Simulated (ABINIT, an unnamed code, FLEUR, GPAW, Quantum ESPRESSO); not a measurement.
**One structure in several programs: LaMg₆Sb (Amm2, 8 atoms in the cell)**

Self-consistent single point.

```xyz
8
Lattice="5.3564 0.0000 0.0000 0.0000 3.2062 5.9603 0.0000 -3.2062 5.9603" Properties=species:S:1:pos:R:3 pbc="T T T"
La     2.6782     0.0000     2.0291
Mg     2.6782     1.5856     4.9803
Mg     2.6782    -1.5856     4.9803
Mg     0.0000     1.5670     6.8763
Mg     0.0000    -1.5670     6.8763
Mg     0.0000     0.0000     4.0464
Mg     0.0000     0.0000     9.9606
Sb     2.6782     0.0000     7.9335
```

All programs got the same cell, k-point mesh and kind of occupations (in the unnamed code's words: kpoints.mp_grid.grid = 3 3 3; scf.occupations.method = fermi_dirac; scf.occupations.width = 0.05 eV); potentials, basis and cutoffs are each program's usual ones.

```csv
code,model,pressure (GPa),largest force (eV/Å),cutoff
GPAW,"LDA (Perdew-Wang 92), GPAW PAW datasets LDA (gpaw-data 1.0.1)",-2.40,0.133,800 eV
Quantum ESPRESSO,"LDA (PZ), GBRV 1.5 ultrasoft (LDA) pseudopotentials",-2.40,0.132,40 Ry
ABINIT,"LDA (PW92), PAW (JTH v2.0 LDA PAW)",-2.39,0.132,52 Ry
FLEUR,"LDA (Vosko-Wilk-Nusair), all-electron FLAPW (FLEUR), scalar-relativistic valence",–,0.131,Kmax 3.8 1/bohr
unnamed code,"LDA (PW92), PAW files made with PBE",-2.41,0.130,420 eV
```

Size of the force on each atom (eV/Å): Sizes of forces hide their directions.

| code | La1 | Mg2 | Mg3 | Mg4 | Mg5 | Mg6 | Mg7 | Sb8 |
|---|---|---|---|---|---|---|---|---|
| GPAW | 0.081 | 0.041 | 0.041 | 0.133 | 0.133 | 0.077 | 0.003 | 0.002 |
| Quantum ESPRESSO | 0.104 | 0.039 | 0.039 | 0.132 | 0.132 | 0.075 | 0.005 | 0.006 |
| ABINIT | 0.102 | 0.040 | 0.040 | 0.132 | 0.132 | 0.074 | 0.003 | 0.005 |
| FLEUR | 0.103 | 0.039 | 0.039 | 0.131 | 0.131 | 0.075 | 0.005 | 0.006 |
| unnamed code | 0.103 | 0.039 | 0.039 | 0.130 | 0.130 | 0.073 | 0.004 | 0.005 |

A dash marks a value that a program does not give, or that is left out as unsure.

The spread over the programs that give each value: pressure within 0.02 GPa; largest force within 0.003 eV/Å.

The starting cell comes from a database of computed structures (which also holds hypothetical and non-ambient phases and stackings), without a prior relaxation at this level. On the unnamed code's run: Spin-orbit coupling is off. Without a gap this mesh is coarse (it stands for a supercell whose shortest vector is 16 Å).

Problem. Why do the programs differ, and what cannot be compared?

Solution. Differences of this kind can come from the potentials, where these differ, and from what each basis and cutoff leave unconverged. The largest difference is GPAW's force on La (0.081 eV/Å, against 0.102 to 0.104 in the others), while its forces on the other atoms nearly agree with theirs. Exact forces sum to zero over the cell, so a shift on one atom alone is a numerical error of that run, not a physical difference. The zero of total energies and Fermi levels follows the potentials and each program's conventions, so they are not compared here. FLEUR treats all electrons, but the usual bases taken here (sphere radii, linearisation, local orbitals, empty states) were not tested for convergence, so the values are no reference for the others. The unnamed code's pressure is given at a fixed set of plane waves, as the other plane-wave codes print theirs. The same LDA comes in different parametrisations, which differ slightly.

The shared mesh is coarse (it stands for a supercell whose shortest vector is 16 Å), so the values are not converged in it.

Left out of this page: CP2K (unsound by tests on forces, stress, charge or solver warnings); Elk (not drawn, or without a comparable value).

The unnamed code is an electronic-structure program.

Keys are those of the unnamed code.
